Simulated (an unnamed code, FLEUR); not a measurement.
An unnamed-code input for a self-consistent single point of ScGe (Cmcm, 4 atoms in the cell) (DFT, PBEsol, plane waves, PAW files made with PBE):

Unnamed-code input:
```yaml
crystal:
  lattice:
    - [1.955526, -4.926584, 0.000000]
    - [1.955526, 4.926584, 0.000000]
    - [0.000000, 0.000000, 3.682086]
  atoms:
    - { symbol: Sc, position: [0.863010, 0.136990, 0.750000] }
    - { symbol: Sc, position: [0.136990, 0.863010, 0.250000] }
    - { symbol: Ge, position: [0.589510, 0.410490, 0.750000] }
    - { symbol: Ge, position: [0.410490, 0.589510, 0.250000] }
kpoints:
  mp_grid:
    grid: [7, 7, 7]
hamiltonian:
  xc: pbesol
  pseudopotentials:
    paw: { folder: ./paw }
    kind: paw
scf:
  occupations:
    method: fermi_dirac
    width: 0.1 eV
output:
  forces: true
  eigenvalues: true
  stress: true
```

**Question.** Translate this input to FLEUR.

**Answer.** One input that does it (others would too):

Input of the input generator:

```
ScGe FLAPW
&input film=f /
1.9555260000 -4.9265840000 0.0000000000
1.9555260000 4.9265840000 0.0000000000
0.0000000000 0.0000000000 3.6820860000
1.8897261246
1.0 1.0 1.0

4
21 0.8630100000 0.1369900000 0.7500000000
21 0.1369900000 0.8630100000 0.2500000000
32 0.5895100000 0.4104900000 0.7500000000
32 0.4104900000 0.5895100000 0.2500000000

&comp jspins=1 /
&exco xctyp='PBEs' /
&kpt div1=7 div2=7 div3=7 /
&end /
```

```xml
<?xml version="1.0" encoding="UTF-8" standalone="no"?>
<fleurInput fleurInputVersion="0.39">
   <comment>
      ScGe FLAPW                                                                                          
   </comment>
   <calculationSetup>
      <cutoffs Kmax="4.0" Gmax="12.0" GmaxXC="12.0" numbands="0"/>
      <scfLoop itmax="80" minDistance="0.00001" maxIterBroyd="15" imix="Anderson" alpha="0.05" precondParam="0.0" spinf="2.0"/>
      <coreElectrons ctail="T" frcor="F" kcrel="0" coretail_lmax="0"/>
      <xcFunctional name="PBEs" relativisticCorrections="F"/>
      <magnetism jspins="1"/>
      <soc l_soc="F" theta="0.0" phi="0.0" spav="F"/>
      <expertModes spex="0" secvar="F"/>
      <geometryOptimization l_f="T" forcealpha="1.0" forcemix="BFGS" epsdisp="0.00001" epsforce="0.00001"/>
      <ldaU l_linMix="F" mixParam="0.05" spinf="1.0"/>
   </calculationSetup>
   <cell>
      <bzIntegration valenceElectrons="50.0" mode="hist" fermiSmearingEnergy="0.00367493">
         <kPointListSelection listName="default-1"/>
         <!-- k-points included here -->
         <xi:include xmlns:xi="http://www.w3.org/2001/XInclude" href="kpts.xml"> </xi:include>
      </bzIntegration>
      <!-- symmetry operations included here -->
      <xi:include xmlns:xi="http://www.w3.org/2001/XInclude" href="sym.xml"> </xi:include>
      <bulkLattice scale="1.0">
         <bravaisMatrix>
            <row-1>    3.6954085695345396    -9.3098944898363651     0.0000000000000000</row-1>
            <row-2>    3.6954085695345396     9.3098944898363651     0.0000000000000000</row-2>
            <row-3>    0.0000000000000000     0.0000000000000000     6.9581341072239153</row-3>
         </bravaisMatrix>
      </bulkLattice>
   </cell>
   <atomSpecies>
      <species name="Scandium (Sc)" element="Sc" atomicNumber="21">
         <mtSphere radius="2.51" gridPoints="867" logIncrement="0.014"/>
         <atomicCutoffs lmax="10" lnonsphr="8"/>
         <electronConfig flipSpins="F">
            <coreConfig>(1s1/2) (2s1/2) (2p1/2) (2p3/2)</coreConfig>
            <valenceConfig>(3s1/2) (3p1/2) (3p3/2) (4s1/2) (3d3/2) (3d5/2)</valenceConfig>
            <stateOccupation state="(3d3/2)" spinUp="0.2" spinDown="0.2"/>
            <stateOccupation state="(3d5/2)" spinUp="0.3" spinDown="0.3"/>
         </electronConfig>
         <energyParameters s="4" p="4" d="3" f="4"/>
         <lo type="SCLO" l="0" n="3" eDeriv="0"/>
         <lo type="SCLO" l="1" n="3" eDeriv="0"/>
      </species>
      <species name="Germanium (Ge)" element="Ge" atomicNumber="32">
         <mtSphere radius="2.25" gridPoints="777" logIncrement="0.016"/>
         <atomicCutoffs lmax="8" lnonsphr="6"/>
         <electronConfig flipSpins="F">
            <coreConfig>(1s1/2) (2s1/2) (2p1/2) (2p3/2) (3s1/2) (3p1/2) (3p3/2)</coreConfig>
            <valenceConfig>(4s1/2) (3d3/2) (3d5/2) (4p1/2) (4p3/2)</valenceConfig>
            <stateOccupation state="(4p1/2)" spinUp="0.3333333333333" spinDown="0.3333333333333"/>
            <stateOccupation state="(4p3/2)" spinUp="0.6666666666667" spinDown="0.6666666666667"/>
         </electronConfig>
         <energyParameters s="4" p="4" d="3" f="4"/>
      </species>
   </atomSpecies>
   <atomGroups>
      <atomGroup species="Scandium (Sc)">
         <relPos label="                   1">-.1369900000 .1369900000 -1.000/4.000</relPos>
         <relPos label="                   2">.1369900000 -.1369900000 1.000/4.000</relPos>
         <force calculate="T" relaxXYZ="TTT"/>
      </atomGroup>
      <atomGroup species="Germanium (Ge)">
         <relPos label="                   3">-.4104900000 .4104900000 -1.000/4.000</relPos>
         <relPos label="                   4">.4104900000 -.4104900000 1.000/4.000</relPos>
         <force calculate="T" relaxXYZ="TTT"/>
      </atomGroup>
   </atomGroups>
   <output dos="F" band="F" slice="F">
      <checks vchk="F" cdinf="F"/>
      <bandDOS minEnergy="-.5*Htr" maxEnergy="0.5*Htr" sigma="0.015" storeEVData="T"/>
      <vacuumDOS vacdos="F" integ="F" star="F" nstars="0" locx1="0.0" locy1="0.0" locx2="0.0" locy2="0.0" nstm="0" tworkf="0.0"/>
      <unfoldingBand unfoldBand="F" supercellX="1" supercellY="1" supercellZ="1"/>
      <plotting iplot="0" polar="F">
         <plot TwoD="T" vec1="  1.0  0.0  0.0" vec2="  0.0  1.0  0.0" vec3="  0.0  0.0  1.0" zero="  0.0  0.0  0.0" file="plot"/>
      </plotting>
      <chargeDensitySlicing numkpt="0" minEigenval="0.0" maxEigenval="0.0" nnne="0" pallst="F"/>
      <specialOutput eonly="F"/>
      <magneticCircularDichroism mcd="F" energyLo="-10.0" energyUp="0.0"/>
   </output>
  <!-- We include the file relax.xml here to enable relaxations (see documentation) -->
  <xi:include xmlns:xi="http://www.w3.org/2001/XInclude" href="relax.xml"> <xi:fallback/> </xi:include>
</fleurInput>
```

Basis settings and potentials, where a program has them, do not carry over. Nor does the stress, which this FLEUR input does not compute. Its forces are rough at these cutoffs and this basis: 0.39 eV/Å on Ge, against 0.005 eV/Å from the unnamed-code input. This input uses DFT, PBEsol, all-electron FLAPW (FLEUR), scalar-relativistic valence.

The starting cell comes from a database of computed structures (which also holds hypothetical and non-ambient phases and stackings), without a prior relaxation at this level. Its lattice was rescaled by a random factor within 2.5 % of one.
